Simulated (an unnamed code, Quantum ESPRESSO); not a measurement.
A Quantum ESPRESSO input for a self-consistent single point of YbAl₂Pd (Cmcm, 8 atoms in the cell) (DFT, PBEsol, plane waves, SSSP 1.1.2 efficiency (PBE) pseudopotentials):

```fortran
&control
    calculation = 'scf'
    prefix = 'pwscf'
    outdir = './tmp/'
    pseudo_dir = './'
    tprnfor = .true.
    tstress = .true.
/
&system
    ibrav = 0
    nat = 8
    ntyp = 3
    ecutwfc = 60
    ecutrho = 480
    occupations = 'smearing'
    smearing = 'gauss'
    degauss = 0.0073499
    input_dft = 'pbesol'
/
&electrons
    conv_thr = 1e-10
/
ATOMIC_SPECIES
Yb   173.0540  Yb.GGA-PBE-paw-v1.0.UPF
Al    26.9815  Al.pbe-n-kjpaw_psl.1.0.0.UPF
Pd   106.4200  Pd_ONCV_PBE-1.0.oncvpsp.upf
ATOMIC_POSITIONS crystal
Yb    0.5635200000    0.4364800000    0.7500000000
Yb    0.4364800000    0.5635200000    0.2500000000
Al    0.8483600000    0.1516400000    0.9444400000
Al    0.1516400000    0.8483600000    0.0555600000
Al    0.1516400000    0.8483600000    0.4444400000
Al    0.8483600000    0.1516400000    0.5555600000
Pd    0.2839800000    0.7160200000    0.7500000000
Pd    0.7160200000    0.2839800000    0.2500000000
K_POINTS automatic
5 5 3  0 0 0
CELL_PARAMETERS bohr
   4.0491728590    -9.4137557275     0.0000000000
   4.0491728590     9.4137557275     0.0000000000
   0.0000000000     0.0000000000    13.7383656178
```

Write the same calculation as an input for the unnamed code.

One input that does it (others would too):

Unnamed-code input:
```yaml
crystal:
  lattice:
    - [2.142730, -4.981545, 0.000000]
    - [2.142730, 4.981545, 0.000000]
    - [0.000000, 0.000000, 7.270030]
  atoms:
    - { symbol: Yb, position: [0.563520, 0.436480, 0.750000] }
    - { symbol: Yb, position: [0.436480, 0.563520, 0.250000] }
    - { symbol: Al, position: [0.848360, 0.151640, 0.944440] }
    - { symbol: Al, position: [0.151640, 0.848360, 0.055560] }
    - { symbol: Al, position: [0.151640, 0.848360, 0.444440] }
    - { symbol: Al, position: [0.848360, 0.151640, 0.555560] }
    - { symbol: Pd, position: [0.283980, 0.716020, 0.750000] }
    - { symbol: Pd, position: [0.716020, 0.283980, 0.250000] }
basis:
  ecutwfc: 420.0 eV
kpoints:
  mp_grid:
    grid: [5, 5, 3]
hamiltonian:
  xc: pbesol
  pseudopotentials:
    paw: { folder: ./paw }
    kind: paw
scf:
  occupations:
    method: gaussian
    width: 0.1 eV
output:
  forces: true
  eigenvalues: true
  stress: true
```

Basis settings and potentials, where a program has them, do not carry over. This input uses DFT, PBEsol, plane waves, PAW files made with PBE.

The starting cell comes from a database of computed structures (which also holds hypothetical and non-ambient phases and stackings), without a prior relaxation at this level.
